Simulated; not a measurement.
# Short convergence ladders for IrRh3 (I4/mmm, 4 atoms in the cell)

```xyz
4
Lattice="-1.9125 1.9125 3.8309 1.9125 -1.9125 3.8309 1.9125 1.9125 -3.8309" Properties=species:S:1:pos:R:3 pbc="T T T"
Ir     0.0000     0.0000     0.0000
Rh     0.0000     1.9125     1.9155
Rh     1.9125     0.0000     1.9155
Rh     0.0000     0.0000     3.8309
```

Base method: LDA (PW92), default PAW files made with PBE (plane waves).

Base settings: basis.ecutwfc = 420 eV; kpoints.mp_grid.grid = 12 12 12; hamiltonian.xc = lda; hamiltonian.pseudopotentials = {kind: paw} (the program's default PAW files); scf.occupations.method = fermi_dirac; scf.occupations.width = 0.1 eV.

Core times come from one kind of shared machine, to one figure; runs under 30 s give none.

**Zone-centre phonons against the cutoff**

In this ladder: phonons.method = dfpt.

The mesh stays at the base's, so the ladder's end is converged at best in this setting alone.

Frequencies are those of the unrelaxed cell, without the LO-TO term of polar crystals.

Only quantities that move along the ladder and can be compared are tabulated.

| basis.ecutwfc | highest zone-centre frequency (cm⁻¹) | lowest optical frequency (cm⁻¹) | core time / last (rough) |
|---|---|---|---|
| 210 eV | 54.7 | -126.4 (imaginary) | 0.3 |
| 295 eV | 220.1 | 155.8 | 0.6 |
| 355 eV | 204.7 | 146.7 | 0.7 |
| 420 eV | 204.6 | 146.7 | 1 |

Coarsest basis.ecutwfc that holds the lowest optical frequency within 10 cm⁻¹ of the last step, with all finer ones: 295 eV; the step before gives seven imaginary modes, an artefact of its low cutoff.

Coarsest basis.ecutwfc that holds the highest zone-centre frequency within 5 cm⁻¹ of the last step, with all finer ones: 355 eV; the step before is off by 15 cm⁻¹.

**Zone-centre phonons against the mesh**

In this ladder: phonons.method = dfpt.

Frequencies are those of the unrelaxed cell, without the LO-TO term of polar crystals.

Only quantities that move along the ladder and can be compared are tabulated.

| kpoints.mp_grid.grid | highest zone-centre frequency (cm⁻¹) | lowest optical frequency (cm⁻¹) | core time / last (rough) |
|---|---|---|---|
| 3 3 3 | 202.0 | 123.6 | – |
| 4 4 4 | 173.6 | 106.9 | 0.2 |
| 5 5 5 | 212.3 | 151.5 | 0.2 |
| 9 9 9 | 204.8 | 147.1 | 1 |

Coarsest kpoints.mp_grid.grid that holds the lowest optical frequency within 10 cm⁻¹ of the last step, with all finer ones: 5 5 5, at about 0.2 of the last step's time; the step before is off by 40 cm⁻¹.

Coarsest kpoints.mp_grid.grid that holds the highest zone-centre frequency within 10 cm⁻¹: not settled: the last two steps still differ by 7.5 cm⁻¹, over half the tolerance, so the ladder does not show it.

**The force threshold of a relaxation**

On IrRh3 (I4mm, 4 atoms in the cell): one atom moved by 0.15 angstrom.

In this ladder: relax = atoms.

The mesh stays at the base's, so the ladder's end is converged at best in this setting alone.

Only quantities that move along the ladder and can be compared are tabulated.

```tsv
relax.f_tol	free energy less the last step's (meV/atom)	largest force left (eV/Å)	relaxation steps	core time / last (rough)
0.2 eV/Å	0.35	0.1635	3	0.7
0.05 eV/Å	0.01	0.0227	3	0.6
0.02 eV/Å	0.00	0.0003	4	0.9
0.001 eV/Å	0.00	0.0003	5	1
```

Coarsest relax.f_tol that holds the largest force left within 0.005 eV/Å of the last step, with all finer ones: 0.02 eV/Å; the step before is off by 0.022 eV/Å.

Coarsest relax.f_tol that holds the free energy within 0.1 meV/atom of the last step, with all finer ones: 0.05 eV/Å; the step before is off by 0.35 meV/atom.

On the base run: the starting cell comes from a database of computed structures (which also holds hypothetical and non-ambient phases and stackings), without a prior relaxation at this level. Its lattice was rescaled by up to half a per cent. Spin polarisation is off. In the base run, with a pressure of about -14 GPa the cell is away from its equilibrium volume at this level.

Keys are those of the program.
